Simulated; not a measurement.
rock-salt TaN (1 1 1) on wurtzite GaN (1 0 0) (film strained to the substrate, started from cuts of the bulks and a machine-learned relaxation; slabs Ga10N10 and N8Ta8, which can lie off the formulas)

A periodic stack without vacuum, rock-salt TaN (1 1 1) on wurtzite GaN (1 0 0) (film strained to the substrate, started from cuts of the bulks and a machine-learned relaxation; slabs Ga10N10 and N8Ta8, which can lie off the formulas): substrate slab Ga10N10, film N8Ta8, surface cells [[0, 1], [-1, 0]] and [[-1, 2], [-1, 0]], film strained by -3.1 and +3.0 %, outermost planes GaN/GaN and N/Ta as cut, which need not be the usual terminations and can put a slab off its formula.

The start was prepared with a machine-learned potential, and the result is one local minimum, with the in-plane cell held and forces under 0.04 eV/Å; the film can end far from its bulk form.

Computed with PBE (plane waves to 420 eV, PAW). Scalar-relativistic, without spin–orbit coupling; the runs are not spin-polarised; PBE gaps are too small against experiment. Its k-point mesh 6×10×1, Fermi–Dirac width 0.05 eV.

```
Quantity                                                                                                                  Value
--------------------------------------------------------------------------------  ---------------------------------------------
interface area                                                                                                          16.9 Å²
period                                                                                                                  25.19 Å
heights between the nearest atoms of the two slabs at the two interfaces                                        1.86 and 1.89 Å
Ga–Ta contacts across the interfaces within 1.22 times the sum of covalent radii                                 8, mean 3.13 Å
N–Ta contacts across the interfaces within 1.22 times the sum of covalent radii                                  2, mean 2.03 Å
Ga–N contacts across the interfaces within 1.22 times the sum of covalent radii                                  1, mean 2.00 Å
estimate of the barrier                                                           withheld, since the two interfaces are unlike
slope of the mean potential energy in the substrate                                                             -10.7 MV/cm × e
```

```
CELL_PARAMETERS angstrom
      5.24320     0.00008     0.07492
      0.00012     3.21857     0.03518
      2.55044     1.35207    25.24281
ATOMIC_POSITIONS crystal
  Ga 0.43847 0.59686 0.08141
  Ga 0.93982 0.11808 0.04050
  N  0.81215 0.59669 0.08281
  N  0.33214 0.11437 0.04617
  Ga 0.37962 0.04118 0.19228
  Ga 0.89944 0.56001 0.15522
  N  0.75545 0.04086 0.19302
  N  0.27488 0.55934 0.15630
  Ga 0.31949 0.48536 0.30319
  Ga 0.83961 0.00426 0.26573
  N  0.69581 0.48522 0.30338
  N  0.21543 0.00354 0.26721
  Ga 0.25962 0.92936 0.41444
  Ga 0.78007 0.44856 0.37596
  N  0.63602 0.92964 0.41330
  N  0.15522 0.44753 0.37841
  Ga 0.18384 0.37311 0.52728
  Ga 0.72103 0.89296 0.48557
  N  0.57337 0.37469 0.52124
  N  0.09161 0.89168 0.49011
  N  0.18290 0.33740 0.60629
  N  0.74846 0.82934 0.60983
  N  0.83624 0.28069 0.70602
  N  0.35569 0.79739 0.70406
  N  0.47875 0.21881 0.80765
  N  0.95864 0.74974 0.80583
  N  0.12234 0.17011 0.90724
  N  0.57169 0.69052 0.90621
  Ta 0.04190 0.81086 0.66263
  Ta 0.56050 0.33409 0.60125
  Ta 0.64122 0.74664 0.75038
  Ta 0.16282 0.27660 0.75479
  Ta 0.27480 0.68607 0.85622
  Ta 0.79012 0.21997 0.85866
  Ta 0.91160 0.66090 0.94657
  Ta 0.40154 0.15810 0.96553
```
